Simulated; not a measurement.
Start of a relaxation of rock-salt TiN (1 1 1) on Si0.875Ge0.125, ordered (1 1 1), half a monolayer of S at both interfaces (film strained to the substrate, started from cuts of the bulks and a machine-learned relaxation; slabs Ge5Si35 and N28Ti28S4, which can lie off the formulas), prepared with a machine-learned potential:

```
CELL_PARAMETERS angstrom
      7.77865     0.00000     0.03305
     -3.88933     6.73651    -0.04235
     -0.20183    -2.91640    30.07660
ATOMIC_POSITIONS crystal
  Ge 0.98373 0.95530 0.05803
  Si 0.48392 0.45678 0.05916
  Si 0.30811 0.60760 0.03354
  Si 0.80915 0.11667 0.03278
  Si 0.48743 0.95082 0.05954
  Si 0.98313 0.45657 0.05839
  Si 0.80683 0.60388 0.03265
  Si 0.32097 0.11249 0.03670
  Ge 0.67471 0.33636 0.16394
  Si 0.17403 0.83621 0.16404
  Si 0.00171 0.99117 0.13825
  Si 0.49950 0.49338 0.13753
  Si 0.17376 0.33596 0.16376
  Si 0.67556 0.83660 0.16449
  Si 0.50015 0.98561 0.13780
  Si 0.00577 0.49331 0.13716
  Ge 0.36533 0.71837 0.26960
  Si 0.86691 0.21989 0.26938
  Si 0.69416 0.37447 0.24382
  Si 0.19055 0.87480 0.24272
  Si 0.86590 0.71883 0.26971
  Si 0.36562 0.21924 0.26834
  Si 0.19073 0.36938 0.24231
  Si 0.69719 0.87548 0.24312
  Ge 0.06086 0.10361 0.37307
  Si 0.55918 0.60267 0.37581
  Si 0.38405 0.75540 0.34989
  Si 0.88494 0.26250 0.34818
  Si 0.55546 0.10313 0.37169
  Si 0.05818 0.60477 0.37682
  Si 0.88358 0.75241 0.34865
  Si 0.38988 0.26228 0.34668
  Ge 0.75026 0.47344 0.48561
  Si 0.24947 0.99506 0.48370
  Si 0.09098 0.14934 0.45256
  Si 0.57977 0.64579 0.45493
  Si 0.25549 0.49232 0.48065
  Si 0.75448 0.99823 0.46834
  Si 0.55855 0.13712 0.44890
  Si 0.08098 0.64648 0.45642
  N  0.57246 0.57358 0.62121
  N  0.71600 0.29076 0.62403
  N  0.85937 0.00245 0.62260
  N  0.14524 0.43095 0.62176
  N  0.28593 0.13915 0.61374
  N  0.43086 0.85992 0.62188
  N  0.00143 0.71607 0.62156
  N  0.68596 0.08580 0.70011
  N  0.83110 0.80152 0.70008
  N  0.97354 0.51558 0.70054
  N  0.25851 0.94488 0.69937
  N  0.40079 0.65567 0.69983
  N  0.54098 0.37005 0.69947
  N  0.11802 0.22823 0.69924
  N  0.80184 0.59994 0.78213
  N  0.94436 0.31423 0.78244
  N  0.08831 0.02944 0.78225
  N  0.37281 0.45675 0.78220
  N  0.51557 0.17027 0.78215
  N  0.65883 0.88590 0.78204
  N  0.22978 0.74279 0.78217
  N  0.91641 0.11575 0.86696
  N  0.05983 0.82986 0.86674
  N  0.20100 0.54234 0.86702
  N  0.48705 0.97030 0.86694
  N  0.63038 0.68453 0.86395
  N  0.77478 0.39962 0.86693
  N  0.34627 0.25711 0.86675
  Ti 0.62704 0.82476 0.65095
  Ti 0.77079 0.54224 0.65141
  Ti 0.91404 0.25406 0.65135
  Ti 0.19897 0.68152 0.65062
  Ti 0.34184 0.39539 0.64898
  Ti 0.48403 0.10931 0.65026
  Ti 0.05591 0.96642 0.64955
  Ti 0.74291 0.34170 0.73828
  Ti 0.88736 0.05691 0.73824
  Ti 0.03016 0.77153 0.73846
  Ti 0.31512 0.19891 0.73821
  Ti 0.45755 0.91292 0.73825
  Ti 0.60020 0.62707 0.73827
  Ti 0.17256 0.48379 0.73826
  Ti 0.85961 0.85739 0.82228
  Ti 0.00180 0.57138 0.82255
  Ti 0.14491 0.28500 0.82256
  Ti 0.42909 0.71352 0.82236
  Ti 0.57301 0.42638 0.82230
  Ti 0.71491 0.14115 0.82257
  Ti 0.28756 0.99923 0.82291
  Ti 0.97246 0.36875 0.90285
  Ti 0.11720 0.08460 0.90429
  Ti 0.25795 0.79936 0.90460
  Ti 0.54356 0.22472 0.90446
  Ti 0.68637 0.93785 0.90373
  Ti 0.82930 0.65552 0.90353
  Ti 0.40310 0.51305 0.90352
  S  0.78342 0.16704 0.52744
  S  0.26628 0.10189 0.55433
  S  0.65270 0.72405 0.96164
  S  0.31808 0.06540 0.96416
```

Level of theory: PBE (plane waves to 420 eV, PAW). No spin–orbit coupling; the runs are not spin-polarised. Its k-point mesh 4×4×1, Fermi–Dirac width 0.05 eV.

Held fixed: cell quantities a, b, gamma; free forces relaxed under 0.04 eV/Å.

Question: What does it relax into, and how much energy is released?

Answer: The energy falls by 4.159 eV, and the end has space group P1.

```
CELL_PARAMETERS angstrom
      7.77871     0.00009    -0.01260
     -3.88946     6.73630     0.06012
     -0.37225    -2.56627    28.63538
ATOMIC_POSITIONS crystal
  Ge 0.97320 0.91774 0.04672
  Si 0.50338 0.44999 0.04571
  Si 0.30459 0.57571 0.00753
  Si 0.81776 0.09709 0.00826
  Si 0.50026 0.91773 0.04686
  Si 0.99351 0.42980 0.04309
  Si 0.82014 0.56838 0.00637
  Si 0.33079 0.09822 0.04336
  Ge 0.68551 0.30117 0.15432
  Si 0.18604 0.80027 0.15698
  Si 0.00576 0.95386 0.13119
  Si 0.51693 0.47244 0.12867
  Si 0.18491 0.30184 0.15341
  Si 0.68912 0.80376 0.16246
  Si 0.51487 0.94777 0.12998
  Si 0.01653 0.46184 0.12615
  Ge 0.37360 0.66422 0.26822
  Si 0.88069 0.17992 0.26738
  Si 0.70452 0.33093 0.23889
  Si 0.20316 0.83078 0.24072
  Si 0.87895 0.66813 0.26998
  Si 0.37615 0.17802 0.26476
  Si 0.19880 0.32474 0.23585
  Si 0.71106 0.83291 0.24461
  Ge 0.06816 0.04468 0.37353
  Si 0.57639 0.54747 0.38495
  Si 0.39473 0.69064 0.35240
  Si 0.89662 0.21328 0.35033
  Si 0.55635 0.03844 0.36752
  Si 0.07977 0.54931 0.38588
  Si 0.89754 0.69150 0.35364
  Si 0.40020 0.21533 0.34724
  Ge 0.76324 0.38065 0.48694
  Si 0.25953 0.93734 0.48777
  Si 0.06702 0.06317 0.45651
  Si 0.59536 0.57634 0.47201
  Si 0.26467 0.38546 0.49406
  Si 0.74465 0.93990 0.48353
  Si 0.55907 0.05898 0.44746
  Si 0.10896 0.57654 0.47261
  N  0.56500 0.61851 0.61702
  N  0.71011 0.33422 0.61856
  N  0.85570 0.04748 0.61905
  N  0.14105 0.47704 0.61751
  N  0.28274 0.19067 0.60936
  N  0.42549 0.90891 0.61728
  N  0.99597 0.76472 0.61745
  N  0.68168 0.12475 0.69827
  N  0.82342 0.83786 0.69809
  N  0.96739 0.55290 0.69900
  N  0.25277 0.98297 0.69774
  N  0.39514 0.69572 0.69785
  N  0.53646 0.40851 0.69802
  N  0.11128 0.26765 0.69834
  N  0.79559 0.62974 0.78396
  N  0.93875 0.34467 0.78433
  N  0.08179 0.05990 0.78349
  N  0.36700 0.48739 0.78363
  N  0.51106 0.20137 0.78353
  N  0.65336 0.91643 0.78393
  N  0.22324 0.77204 0.78380
  N  0.91129 0.14030 0.87177
  N  0.05323 0.85139 0.87151
  N  0.19256 0.56182 0.87147
  N  0.48204 0.99284 0.87156
  N  0.62470 0.70735 0.86894
  N  0.77170 0.42247 0.87158
  N  0.34100 0.28029 0.87164
  Ti 0.62097 0.86752 0.64738
  Ti 0.76369 0.58260 0.64705
  Ti 0.91012 0.29857 0.64837
  Ti 0.19382 0.72649 0.64670
  Ti 0.33832 0.44750 0.64839
  Ti 0.48530 0.15320 0.64890
  Ti 0.04271 0.00345 0.64984
  Ti 0.73690 0.37894 0.74038
  Ti 0.87825 0.09228 0.74040
  Ti 0.02701 0.80581 0.74012
  Ti 0.30869 0.23395 0.73957
  Ti 0.45029 0.94563 0.73991
  Ti 0.59985 0.66469 0.73985
  Ti 0.16768 0.51908 0.74023
  Ti 0.85401 0.88236 0.82702
  Ti 0.99579 0.59771 0.82802
  Ti 0.13926 0.31219 0.82867
  Ti 0.42491 0.74218 0.82682
  Ti 0.56559 0.45383 0.82721
  Ti 0.71167 0.16937 0.82876
  Ti 0.28292 0.02669 0.82699
  Ti 0.96865 0.39123 0.91717
  Ti 0.11226 0.10508 0.90986
  Ti 0.25052 0.81539 0.91011
  Ti 0.53954 0.24425 0.91046
  Ti 0.68748 0.96231 0.91180
  Ti 0.82127 0.66827 0.91208
  Ti 0.39369 0.53479 0.91153
  S  0.76173 0.15443 0.54005
  S  0.22428 0.15133 0.55177
  S  0.64533 0.74104 0.96838
  S  0.31164 0.07159 0.96762
```
